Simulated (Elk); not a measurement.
## Input and output of a self-consistent single point for CdTe (R3m, 2 atoms in the cell) (Elk)

Level of theory: PBE, all-electron FP-LAPW, Elk's shipped species files, APW+lo basis with extra local orbitals (Elk).

Input as run:

```
tasks
  0

xctype
  20

tforce
  .true.

rgkmax
  7.5

gmaxvr
  18.0

lmaxapw
  10

lmaxo
  8

nxlo
  2

lorbcnd
  .true.

lradstp
  2

nrmtscf
  2.0

rmtscf
  0.94

lmaxi
  4

swidth
  0.00183747

maxscl
  100

avec
    0.0000000000    6.1410807817    6.1410807817
    6.1410807817    0.0000000000    6.1410807817
    6.1410807817    6.1410807817    0.0000000000

sppath
  './'

atoms
  2
  'Cd.in'
  1
  0.0044420000  0.0044420000  0.0044420000    0.0 0.0 0.0
  'Te.in'
  1
  0.2500000000  0.2500000000  0.2500000000    0.0 0.0 0.0

ngridk
  3 3 3
```

The program printed (abridged):

```
│ Elk code version 10.2.4 │

All units are atomic (Hartree, Bohr, etc.)

│ Ground-state run starting from atomic densities │

Lattice vectors :
   0.000000000       6.141080782       6.141080782
   6.141080782       0.000000000       6.141080782
   6.141080782       6.141080782       0.000000000

Unit cell volume      :    463.1956013
Brillouin zone volume :   0.5355193632

Muffin-tin inner radius fraction :   0.1000000000E-01

Nuclei treated as point charges

Species :    1 (Cd)
 parameters loaded from : Cd.in
 name : cadmium
 nuclear charge    :   -48.00000000
 electronic charge :    48.00000000
 atomic mass :    204912.7175
 muffin-tin radius :    2.444000000
 number of radial points in muffin-tin :   1199
 atomic positions (lattice), magnetic fields (Cartesian) :
   1 :   0.00000000  0.00000000  0.00000000    0.00000000  0.00000000  0.00000000

Species :    2 (Te)
 parameters loaded from : Te.in
 name : tellurium
 nuclear charge    :   -52.00000000
 electronic charge :    52.00000000
 atomic mass :    232600.5707
 muffin-tin radius :    2.444000000
 number of radial points in muffin-tin :   1199
 atomic positions (lattice), magnetic fields (Cartesian) :
   1 :   0.24555800  0.24555800  0.24555800    0.00000000  0.00000000  0.00000000

Total number of atoms per unit cell :    2

Spin treatment :
 spin-unpolarised

Number of Bravais lattice symmetries :   48
Number of crystal symmetries         :    6
Crystal has no inversion symmetry
Complex Hermitian eigensolver will be used

k-point grid :      3     3     3
k-point offset :    0.000000000       0.000000000       0.000000000
k-point set is reduced with full crystal symmetry group
Total number of k-points :       10

Muffin-tin radius times maximum |G+k| :    7.500000000
 using average radius
Maximum |G+k| for APW functions       :    3.068739771
Maximum (1/2)|G+k|²                   :    4.708581891
Maximum |G| for potential and density :    18.00000000
 potential will be trimmed for |G| > 2 gkmax
Constant for pseudocharge density :   11
Radial integration step length :    2

G-vector grid sizes :     50    50    50
Number of G-vectors :    45671

Maximum angular momentum used for
 APW functions                      :   10
 outer part of muffin-tin           :    8
 inner part of muffin-tin           :    4

Total nuclear charge    :   -100.0000000
Total core charge       :    66.00000000
Total valence charge    :    34.00000000
Total excess charge     :    0.000000000
Total electronic charge :    100.0000000

Effective Wigner radius, rₛ :    1.034090637

Number of empty states         :    8
Total number of valence states :   25
Total number of core states    :   66

Conduction state local-orbitals added automatically
Total number of local-orbitals :  226

Exchange-correlation functional :     20     0     0
 Perdew-Burke-Ernzerhof, Phys. Rev. Lett. 77, 3865 (1996)
 gradient requirement :    1
 generalised gradient approximation (GGA)

Smearing type :    3
 Fermi-Dirac
Smearing width :   0.1837470000E-02
Effective electronic temperature (K) :    580.2271348

Mixing type :    3
 Broyden mixing, J. Phys. A: Math. Gen. 17, L317 (1984)

Kohn-Sham potential initialised from atomic data

│ Self-consistent loop started │
│ Loop number : 1 │
 total energy                :     -12399.7558254
│ Loop number : 2 │
 total energy                :     -12399.7577919
RMS change in Kohn-Sham potential (target) :   0.9256568122E-01 (  0.1000000000E-05)
Absolute change in total energy (target)   :   0.1966525542E-02 (  0.1000000000E-03)
│ Loop number : 3 │
 total energy                :     -12399.5988803
RMS change in Kohn-Sham potential (target) :   0.9007796643E-01 (  0.1000000000E-05)
Absolute change in total energy (target)   :   0.1584199586     (  0.1000000000E-03)
│ Loop number : 4 │
 total energy                :     -12396.7307347
RMS change in Kohn-Sham potential (target) :   0.5212888484E-01 (  0.1000000000E-05)
Absolute change in total energy (target)   :    2.907750555     (  0.1000000000E-03)
│ Loop number : 5 │
 total energy                :     -12394.2976559
RMS change in Kohn-Sham potential (target) :   0.1923358473E-01 (  0.1000000000E-05)
Absolute change in total energy (target)   :    3.160016438     (  0.1000000000E-03)
│ Loop number : 6 │
 total energy                :     -12393.3477760
RMS change in Kohn-Sham potential (target) :   0.5358755716E-02 (  0.1000000000E-05)
Absolute change in total energy (target)   :    1.739884013     (  0.1000000000E-03)
│ Loop number : 7 │
 total energy                :     -12393.0125944
RMS change in Kohn-Sham potential (target) :   0.3784423939E-03 (  0.1000000000E-05)
Absolute change in total energy (target)   :   0.7701526136     (  0.1000000000E-03)
│ Loop number : 8 │
 total energy                :     -12393.0053792
RMS change in Kohn-Sham potential (target) :   0.7423456075E-04 (  0.1000000000E-05)
Absolute change in total energy (target)   :   0.1997533542     (  0.1000000000E-03)
│ Loop number : 9 │
 total energy                :     -12393.0011652
RMS change in Kohn-Sham potential (target) :   0.3230997224E-04 (  0.1000000000E-05)
Absolute change in total energy (target)   :   0.5415233523E-01 (  0.1000000000E-03)
│ Loop number : 10 │
 total energy                :     -12392.9983896
RMS change in Kohn-Sham potential (target) :   0.1730872389E-04 (  0.1000000000E-05)
Absolute change in total energy (target)   :   0.1631368418E-01 (  0.1000000000E-03)
│ Loop number : 11 │
 total energy                :     -12392.9953848
RMS change in Kohn-Sham potential (target) :   0.8152060189E-05 (  0.1000000000E-05)
Absolute change in total energy (target)   :   0.7083273031E-02 (  0.1000000000E-03)
│ Loop number : 12 │
 total energy                :     -12392.9950858
RMS change in Kohn-Sham potential (target) :   0.2634347814E-05 (  0.1000000000E-05)
Absolute change in total energy (target)   :   0.2069738754E-02 (  0.1000000000E-03)
│ Loop number : 13 │
 total energy                :     -12392.9950256
RMS change in Kohn-Sham potential (target) :   0.7235785490E-06 (  0.1000000000E-05)
Absolute change in total energy (target)   :   0.5776330363E-03 (  0.1000000000E-03)
│ Loop number : 14 │
 total energy                :     -12392.9949897
RMS change in Kohn-Sham potential (target) :   0.9889630696E-07 (  0.1000000000E-05)
Absolute change in total energy (target)   :   0.1803791038E-03 (  0.1000000000E-03)
│ Loop number : 15 │
 total energy                :     -12392.9949931
RMS change in Kohn-Sham potential (target) :   0.4797726438E-07 (  0.1000000000E-05)
Absolute change in total energy (target)   :   0.4167166117E-04 (  0.1000000000E-03)
Convergence targets achieved

│ Loop number : 16 │

Energies :
 Fermi                       :     0.144825648871
 sum of eigenvalues          :     -7493.61608584
 electron kinetic            :      13055.0653869
 core electron kinetic       :      12701.5096901
 Coulomb                     :     -25117.0532652
 Coulomb potential           :     -20116.7604147
 nuclear-nuclear             :     -953.130762959
 electron-nuclear            :     -28211.0845899
 Hartree                     :      4047.16208759
 Madelung                    :     -15058.6730579
 xc potential                :     -431.921058000
 exchange                    :     -325.639490730
 correlation                 :     -5.36761669181
 electron entropic           :    -0.404680084686E-05
 total energy                :     -12392.9949899

Density of states at Fermi energy :   0.1548851012
 (states/Hartree/unit cell)

Estimated indirect band gap :   0.2444495277E-01
 from k-point      1 to k-point      1
Estimated direct band gap   :   0.2444495277E-01
 at k-point      1

Charges :
 core                        :    66.00000000
 valence                     :    34.00000000
 interstitial                :    4.141661154
 muffin-tins (core leakage)
  species :    1 (Cd)
   atom    1                 :    46.29633969     (  0.5561461924E-03)
  species :    2 (Te)
   atom    1                 :    49.56199916     (  0.9597778199E-03)
 total in muffin-tins        :    95.85833885
 total calculated charge     :    99.99846631
 total charge                :    100.0000000
 error                       :   0.1533689565E-02

│ Self-consistent loop stopped │

Forces :
 species :    1 (Cd)
  atom :    1
   Hellmann-Feynman          :     0.02398126    0.02398126    0.02398126
   IBS                       :    -0.02676587   -0.02676587   -0.02676587
   total force               :    -0.00278461   -0.00278461   -0.00278461
   total magnitude           :     0.00482309
 species :    2 (Te)
  atom :    1
   Hellmann-Feynman          :     0.01699282    0.01699282    0.01699282
   IBS                       :    -0.01420820   -0.01420820   -0.01420820
   total force               :     0.00278461    0.00278461    0.00278461
   total magnitude           :     0.00482309
```

The run converged in 16 iterations. The count includes the last loop, which Elk runs after its targets are met.

The starting cell has typed, rounded lattice constants, without a prior relaxation at this level. Its lattice was rescaled by up to half a per cent. One atom was moved a little off its site on purpose. Spin-orbit coupling is off. Values depend on the basis (sphere radii, cutoffs, local orbitals), which need not be converged.
